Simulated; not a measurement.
**Effect of biaxial strain +1.00 %, plane normal [001], relaxed out of plane on CdS**

Base system: CdS in the zinc blende structure (space group F-43m, No. 216; a = 5.824 Å). Axes: x, y, z lie along the cube axes.

Perturbation: tensile biaxial strain of 1.00 % in the plane normal to [001], as in epitaxy on a mismatched substrate; the out-of-plane cell vector and the atoms relax.

Calculations: PBEsol, no spin-orbit coupling. Settings: 10×10×10 k-points, 0.05 eV Fermi–Dirac smearing.

| quantity | base | changed | shift |
|---|---|---|---|
| volume per atom | 24.70 Å³ | 24.82 Å³ | +0.12 Å³ |
| space group | F-43m (No. 216) | I-4m2 (No. 119) | – |
| energy relative to the base (free energy F) | 0 meV/atom | +0.7 meV/atom | +0.7 meV/atom |
| pressure (mean of the normal stresses, compression positive) | 0.00 GPa | -0.31 GPa | -0.31 GPa |
| band gap | 1.01 eV | 0.95 eV | -0.06 eV |
| gap character | direct at Γ | direct at Γ | – |
| electron mass | 0.11 mₑ (at Γ) | 0.11 mₑ (at Γ) | – |
| hole mass | – | 0.12 mₑ out of plane, 0.74 mₑ in plane (at Γ) | – |
| valence-band top at Γ (three highest levels, from the VBM) | 0.00, 0.00, 0.00 eV | 0.00, -0.07, -0.07 eV | – |
| out-of-plane strain | – | -1.49 % | – |
| ratio −ε⊥/ε∥ | – | 1.49 | – |
| mean in-plane stress (compression positive) | – | -0.5 GPa | – |

Cost of the whole job for the changed cell (relaxation, final SCF and bands): around 30 core-seconds (rough).

Effective masses come from finite differences of ±0.01 Å⁻¹. No phonon test of stability was made. k-point labels follow each cell's own Brillouin zone.
